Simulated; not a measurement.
Results of r²SCAN0 (PAW) for 1T (CdI2-type) MgBr₂.

Run with plane-wave cutoff 520 eV, 9×9×4 k mesh (along the axes of the cell as run), Fermi–Dirac smearing 0.01 eV, scalar-relativistic PAW data made under PBE.

Cell (relaxed with PBEsol):

```yaml
crystal:
  lattice:
    - [3.81846, 0.00000, 0.00000]
    - [-1.90923, 3.30689, 0.00000]
    - [0.00000, 0.00000, 6.60571]
  atoms:
    - { symbol: Mg, position: [0.00000, 0.00000, 0.00000] }
    - { symbol: Br, position: [0.33333, 0.66667, 0.22764] }
    - { symbol: Br, position: [0.66667, 0.33333, 0.77236] }
```

### Question
What does this level give for the band gap?

### Answer

* **band gap**: 6.95 eV (on the SCF k mesh)

Note: for a layered or molecular solid the relaxed cell lies over 5 % above the published volume, where the minimum can be shallow; the cell comes from a level without a dispersion term, which matters for the spacing of layers, chains or molecules; cell and atoms aren't relaxed at this level (largest force component 0.04 eV/Å).

Spin–orbit coupling is not included.

Static lattice: no zero-point or thermal effects.
